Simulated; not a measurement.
Start of a relaxation of wurtzite BeO strained to silicon (strained as in a stack):

```xyz
4
Lattice="2.5786 0.0000 0.0000 -1.2893 2.2331 0.0000 0.0000 0.0000 4.5127" Properties=species:S:1:pos:R:3 pbc="T T T"
Be     1.2893     0.7444     2.2523
Be     0.0000     1.4888     4.5087
O      1.2893     0.7444     3.9571
O      0.0000     1.4888     1.7008
```

All values below come from PBE (plane waves to 420 eV, PAW). No spin–orbit coupling. Its k-point mesh 12×12×6, Fermi–Dirac width 0.01 eV.

Held fixed: cell quantities a, b, gamma; free forces relaxed under 0.02 eV/Å.

**Question.** What does it relax into, and how much energy is released?

**Answer.** The energy falls by 0.015 eV, and the end has space group P6_3mc, which the start had and the run cannot lower.

```xyz
4
Lattice="2.5786 0.0000 0.0000 -1.2893 2.2331 0.0000 0.0000 0.0000 4.4779" Properties=species:S:1:pos:R:3 pbc="T T T"
Be     1.2893     0.7444     2.2519
Be     0.0000     1.4887     4.4908
O      1.2893     0.7444     3.9097
O      0.0000     1.4887     1.6707
```
